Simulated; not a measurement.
Run on Li2S (Fm-3m, 3 atoms in the cell): relaxation of cell and atoms.

Method: PBE (plane waves, PAW).

```yaml
crystal:
  lattice:
    - [0.00000, 2.83517, 2.83517]
    - [2.83517, 0.00000, 2.83517]
    - [2.83517, 2.83517, 0.00000]
  atoms:
    - { symbol: Li, position: [0.75000, 0.75000, 0.75000] }
    - { symbol: Li, position: [0.25000, 0.25000, 0.25000] }
    - { symbol: S, position: [0.00000, 0.00000, 0.00000] }
```

Reference input (self-consistent single point, DFT, PBE, plane waves, default PAW files): kpoints.mp_grid.grid = 7 7 7; hamiltonian.xc = pbe; hamiltonian.pseudopotentials = {kind: paw} (the program's default PAW files); scf.occupations.method = fermi_dirac; scf.occupations.width = 0.02 eV. This run's input differs from it in these lines:

```diff
@@ -20,2 +20,4 @@
     width: 0.02
+relax:
+  cell: {}
 output:
```

Output (repeated stretches shortened):

```
   [... SCF lines of the steps left out ...]
relax step   1: F+E_penalty+E_count = -1315.50416936 eV  Δ(F+E_penalty+E_count) = +0.000e0 eV  max|allowed force component| = 1.041e-17 eV/Å  Δτ_max = 0.0000 Å  P = +0.787 GPa  Ω = 45.579 Å³  (6 SCF iters, dr2 threshold 1.00e-7 eV, accepted)
relax step   2: F+E_penalty+E_count = -1315.50594186 eV  Δ(F+E_penalty+E_count) = -1.772e-3 eV  max|allowed force component| = 8.095e-17 eV/Å  Δτ_max = 0.0000 Å  P = +0.292 GPa  Ω = 46.110 Å³  energy of the carried Pulay correction = -7.914e-6 eV  [...]
relax step   3: F+E_penalty+E_count = -1315.50623448 eV  Δ(F+E_penalty+E_count) = -2.926e-4 eV  max|allowed force component| = 5.243e-17 eV/Å  Δτ_max = 0.0000 Å  P = +0.008 GPa  Ω = 46.429 Å³  energy of the carried Pulay correction = -1.263e-5 eV  [...]
relax step   4: F+E_penalty+E_count = -1315.50624638 eV  Δ(F+E_penalty+E_count) = -1.190e-5 eV  max|allowed force component| = 5.551e-17 eV/Å  Δτ_max = 0.0000 Å  P = +0.007 GPa  Ω = 46.429 Å³  stress off target by 7.31e-3 GPa  SCF on the basis [...]
basis re-selected at this cell: Δ(F+E_penalty+E_count) = -1.190e-5 eV, ΔP = -0.000 GPa vs the last step
the relaxation is at rest under the 48 symmetry operations that the run kept from its start: a minimum is not shown …
Stability not checked: this state was not tested for a lower state beside it, because too few of the mixer's solves of this state at the end of the SCF gave a …
Free energy (F): -1315.506246 eV
Internal energy: -1315.506246 eV  (E = F + TS)
   [... lines left out ...]
Fermi energy:    4.075760 eV
  cell:  # Å, volume = 46.4295 Å³
   [... lines left out ...]
    - [2.852690577042906, -1.044551266743596e-33, 2.852690577042906]
    - [2.852690577042906, 2.852690577042906, -9.426438260856843e-34]
  atoms:
    - { symbol: Li, position: [0.7499999999999999, 0.7499999999999999, 0.7499999999999999] }
    - { symbol: Li, position: [0.25, 0.25, 0.25] }
    - { symbol: S, position: [-6.46278124369407e-34, 7.217558615220385e-34, 3.915407614792757e-34] }
```

The run converged. 

Summary of the result:
| Quantity | Result |
|---|---|
| Free energy E − TS (on the zero of these files) | -1315.5062 eV |
| Top of the valence band (on the code's own zero) | 2.31 eV |
| Gap on the k-point mesh | 3.54 eV |
| Pressure | 0.01 GPa |
| Final cell | a = b = c = 4.0343 Å, α = β = γ = 60.00° |
| Final volume per atom | 15.48 Å³ |
| Relaxation steps | 4 |

The starting cell comes from a database of computed structures (which also holds hypothetical and non-ambient phases and stackings), without a prior relaxation at this level. The relaxation keeps the symmetry of its start, so its end need not be a minimum. The program's pressure includes its estimate of the finite-basis (Pulay) stress.

Keys are those of the program.
